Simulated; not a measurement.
System: CsCl-type FeCo. Method: r²SCAN (PAW).

Run with plane-wave cutoff 560 eV, 20×20×20 k mesh, Fermi–Dirac smearing 0.05 eV, spin-polarised start, scalar-relativistic PAW data made under PBE.

Cell (relaxed at this level):

```
CELL_PARAMETERS angstrom
      2.83815     0.00000     0.00000
      0.00000     2.83815     0.00000
      0.00000     0.00000     2.83815
ATOMIC_POSITIONS crystal
  Fe 0.00000 0.00000 0.00000
  Co 0.50000 0.50000 0.50000
```

Problem. Estimate the bulk modulus B0 that the calculation returns.

Solution. 
* **bulk modulus B0**: 197 GPa

The run finds no gap.

Note: the magnetic order was assumed, not searched for or taken from measurement; the bulk modulus is −V dP/dV from two relaxed cells at ±2 % in volume.

The computed numbers hold no vibrational or temperature effects.

It cost very roughly 7 core-minutes of CPU time.
